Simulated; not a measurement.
Subject: the energy of one form of PbS over another. The value is E(A) − E(B), in meV per atom.

A: PbS (zinc blende, F-43m), 2 atoms in the cell; this is a structure built by hand that this text hasn't matched to a measured one, k-point mesh 10×10×10 on the run's own vectors.
```
PbS
1.0
    0.00000     3.32380     3.32380
    3.32380     0.00000     3.32380
    3.32380     3.32380     0.00000
Pb S
1 1
Direct
  0.00000   0.00000   0.00000
  0.25000   0.25000   0.25000
```

B: PbS (rock salt, Fm-3m), 2 atoms in the cell, k-point mesh 10×10×10 on the run's own vectors.
```
PbS
1.0
    0.00000     3.00447     3.00447
    3.00447     0.00000     3.00447
    3.00447     3.00447     0.00000
Pb S
1 1
Direct
  0.00000   0.00000   0.00000
  0.50000   0.50000   0.50000
```

Computed with an electronic-structure code (plane waves, PAW), its PAW set soft_1, cutoff 420 eV, 500 eV for r2SCAN. The structures are at rest with PBE; other levels are single points on them. HSE06 runs on coarser k-point meshes, mended by the PBE difference between the two meshes. Neutral cells; Fermi-Dirac smearing of at most 0.05 eV in the solids, energies taken to zero width. The lattices are those relaxed with PBE, so at other levels the solids can be strained, which adds to the spread. A dispersion term (D3(BJ), or D4 for r2SCAN) was computed beside these levels and is taken off wherever the name lacks it. Static lattices, no vibrational contributions. Spin-orbit coupling is left out. No phonons were computed, so the higher form may be unstable once its symmetry is let go.

Q: Estimate the value that r2SCAN returns for this input.

A: 250 meV/atom for A less B, so PbS (rock salt, Fm-3m) (B) lies lower.

Q: What do the other levels give, and how wide is the spread?

A: 
```csv
Level,value (meV/atom),less r2SCAN
HSE06,212,-38
```

The levels span 38 meV/atom, from HSE06 (212) to r2SCAN (250).

The program is an electronic-structure code.
